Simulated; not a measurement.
**Fermi-surface data of NbN (P-6m2)**

```
NbN
1.0
    2.93501     0.00000     0.00000
   -1.46750     2.54179     0.00000
    0.00000     0.00000     2.85674
Nb N
1 1
Cartesian
  1.46750   0.84726   1.42837
  0.00000   1.69453   0.00000
```

Method: PBEsol, rigid bands (plane waves, PAW, scalar-relativistic). Cell: cell and atoms relaxed with PBEsol.

- density of states at the Fermi level = 0.230 states/(eV·cell), both spins
- bare Sommerfeld coefficient = 0.27 mJ/(mol of atoms·K²)
- Drude plasma energy = 1.80 (x), 1.80 (y), 1.44 (z) eV
- root-mean-square Fermi velocity = 3.2e5 m/s
- resistivity times τ = 151 (x), 151 (y), 230 (z) ×10⁻²² Ω·m·s

A metal at this level (no band gap); rigid bands, thermally averaged at 300 K, both spins. Spin-orbit coupling is left out. τ is one relaxation time for all states.
